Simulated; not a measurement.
## N on the O site (N_O) (ferroelectric LiNbO3 host)

Calculation: PBE, PAW (plane waves to 420 eV). Cell: 120 sites, 2×2×1; final energies on a 2×2×2 Γ-centred mesh. Site at the start: the O site. Finite-size correction: monopole term and site-potential alignment. Dielectric constants: PBE linear response of the host. Host gap at this level: 3.53 eV. Finite-size and sampling errors can reach tenths of an eV here. PBE underestimates the host's gap, which shifts levels and can delocalise carriers. Spin–orbit coupling is left out. Each state is the lowest found from its start.

Formation energies E_f are given with the Fermi level at the valence-band maximum. Chemical conditions: Li-rich (Δμ(O) = -3.31 eV, Δμ(N) = -0.072 eV, bounded by LiNbO2 (P6_3/mmc), Li2O (Fm-3m), rock-salt NbN; only phases computed here count, gases as isolated molecules at 0 K); Nb-rich (Δμ(O) = -3.31 eV, Δμ(N) = -0.91 eV, bounded by LiNbO2 (P6_3/mmc), Nb2O5 (C2/c), rock-salt NbN; only phases computed here count, gases as isolated molecules at 0 K). Reference phases: N: N2 molecule in a box, O: O2 molecule in a box.

```json
[
 {"charge": "+1", "moment (μB)": "2.0", "point group": "C1", "largest move off a lattice site (Å)": "0.33", "image correction with alignment (eV)": "0.03", "E_f, Li-rich (eV)": "1.04", "E_f, Nb-rich (eV)": "1.88", "above the lowest spin state (eV)": "0.00"},
 {"charge": "+1†", "moment (μB)": "not spin-polarised", "point group": "–", "largest move off a lattice site (Å)": "0.22", "image correction with alignment (eV)": "0.03", "E_f, Li-rich (eV)": "–", "E_f, Nb-rich (eV)": "–", "above the lowest spin state (eV)": "0.90"},
 {"charge": "0", "moment (μB)": "1.0", "point group": "C1", "largest move off a lattice site (Å)": "0.09", "image correction with alignment (eV)": "0.00", "E_f, Li-rich (eV)": "2.08", "E_f, Nb-rich (eV)": "2.92", "above the lowest spin state (eV)": "0.00"},
 {"charge": "−1", "moment (μB)": "not spin-polarised", "point group": "C1", "largest move off a lattice site (Å)": "0.10", "image correction with alignment (eV)": "0.03", "E_f, Li-rich (eV)": "3.01", "E_f, Nb-rich (eV)": "3.85", "above the lowest spin state (eV)": "0.00"}
]
```

† A higher spin state that isn't settled.

Point groups are those of the whole cell at tolerances of 0.03 and 0.1 Å ("near" where only the looser one holds); none is given for unsettled states.

Transition levels above the valence-band maximum: ε(+1/0) = 1.04 eV; ε(0/−1) = 0.93 eV. On the lower envelope of the bound states, inside the gap: (+1/−1) at 0.98 eV; the others aren't thermodynamic.

Flagged in the runs: a host whose relaxation on this sampling wasn't shown to rest, a strain field that reaches the edge of the cell.

All states together cost about 5 core-hours (a rough figure).
